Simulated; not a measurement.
## Several settings converged on BN (R3m, 2 atoms in the cell)

```yaml
crystal:
  lattice:
    - [0.00000, 1.79846, 1.79846]
    - [1.79846, 0.00000, 1.79846]
    - [1.79846, 1.79846, 0.00000]
  atoms:
    - { symbol: B, position: [0.00803, 0.00803, 0.00803] }
    - { symbol: N, position: [0.25000, 0.25000, 0.25000] }
```

Base method: PBE (plane waves, PAW).

Base settings: basis.ecutwfc = 420 eV; kpoints.mp_grid.grid = 12 12 12; hamiltonian.xc = pbe; hamiltonian.pseudopotentials = {kind: paw} (the program's default PAW files); scf.occupations.method = fermi_dirac; scf.occupations.width = 0.02 eV.

The count of work is k-points × plane waves × bands × iterations; it is no time. 

**The cutoff for other potential files**

Level: DFT, PBE, plane waves, harder PAW files (source: dft).

In this ladder: hamiltonian.pseudopotentials = {kind: paw, source: dft}.

The second cell is the first with its lattice scaled by 0.98.

The mesh stays at the base's, so the ladder's end is converged at best in this setting alone.

The first pressure column holds the program's estimate of the finite-basis (Pulay) stress, which hides part of the cutoff error; the other is without it.

Only quantities that move along the ladder and can be compared are tabulated.

| basis.ecutwfc | free energy less the last step's (meV/atom) | energy of the compressed cell less the first (meV/atom) | pressure (GPa) | pressure without the Pulay estimate (GPa) | largest difference of a force vector from the last step's (eV/Å) | count of work / last |
|---|---|---|---|---|---|---|
| 390 eV | 735.90 | 48.58 | 11.76 | -55.23 | 0.106 | 0.094 |
| 480 eV | 200.72 | 55.24 | 12.35 | -14.44 | 0.032 | 0.15 |
| 610 eV | 26.10 | 49.76 | 10.22 | 5.09 | 0.007 | 0.21 |
| 740 eV | 2.39 | 48.99 | 9.81 | 9.22 | 0.001 | 0.28 |
| 870 eV | 0.42 | 49.04 | 9.85 | 9.81 | 0.000 | 0.34 |
| 1045 eV | 0.26 | 49.03 | 9.84 | 9.82 | 0.000 | 0.47 |
| 1305 eV | 0.07 | 49.02 | 9.84 | 9.83 | 0.000 | 0.65 |
| 1740 eV | 0.00 | 49.01 | 9.83 | 9.83 | 0.000 | 1.0 |

Coarsest basis.ecutwfc that holds the pressure within 0.1 GPa of the last step, with all finer ones: 740 eV, at 0.28 of the last step's count of work; the step before is off by 0.39 GPa.

Coarsest basis.ecutwfc that holds the forces within 0.02 eV/Å of the last step, with all finer ones: 610 eV, at 0.21 of the last step's count of work; the step before is off by 0.032 eV/Å.

Coarsest basis.ecutwfc that holds the energy of the compressed cell less the first within 1 meV/atom of the last step, with all finer ones: 610 eV, at 0.21 of the last step's count of work; the step before is off by 6.2 meV/atom.

The energy difference between the two cells stays within 1 meV/atom of the last step's from 610 eV on, the total only from 870 eV on: much of the error is common to both cells and cancels.

At the lowest cutoff the pressure without the Pulay estimate lies 65.1 GPa under the last step's, the usual sign of Pulay stress in an incomplete plane-wave basis.

**The density cutoff**

The mesh stays at the base's, so the ladder's end is converged at best in this setting alone.

Only quantities that move along the ladder and can be compared are tabulated.

```csv
basis.ecutrho_ratio,pressure (GPa)
2,9.96
3,9.77
4,9.77
5,9.77
6,9.77
8,9.77
10,9.77
12,9.77
16,9.77
```

Coarsest basis.ecutrho_ratio that holds the pressure within 0.1 GPa of the last step, with all finer ones: 3; the step before is off by 0.19 GPa.

On the base run: the starting cell has typed, rounded lattice constants, without a prior relaxation at this level. Its lattice was rescaled by up to half a per cent. One atom was moved a little off its site on purpose. In the base run, with a pressure of about 10 GPa the cell is away from its equilibrium volume at this level. In the base run, forces exceed 1 eV/Å.

Keys are those of the program.
